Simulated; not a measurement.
Start from SnO2 in the rutile structure (space group P4_2/mnm, No. 136).

```yaml
crystal:
  lattice:
    - [4.82754, 0.00000, 0.00000]
    - [0.00000, 4.82754, 0.00000]
    - [0.00000, 0.00000, 3.23815]
  atoms:
    - { symbol: Sn, position: [0.00000, 0.00000, 0.00000] }
    - { symbol: Sn, position: [0.50000, 0.50000, 0.50000] }
    - { symbol: O, position: [0.30658, 0.30658, 0.00000] }
    - { symbol: O, position: [0.80658, 0.19342, 0.50000] }
    - { symbol: O, position: [0.19342, 0.80658, 0.50000] }
    - { symbol: O, position: [0.69342, 0.69342, 0.00000] }
```

Cartesian axes are those of the cell as printed.

Computed with an electronic-structure code, PBE, PAW, cutoff 420 eV, no SOC.

Base values:

| Item | Value |
|---|---|
| Pressure | 0.00 GPa |

Modification: tensor shear ε_xy = +0.89 % (engineering shear γ = 0.0178), atoms relaxed at fixed cell.

Question: What happens to the energy relative to the base?

Answer: The energy increases by 2.2 meV/atom.

Question: What happens to the pressure?

Answer: The pressure (mean of the normal stresses, compression positive) goes from zero to 0.07 GPa.

The cells carry an imposed strain or load. No phonon test of stability was made.
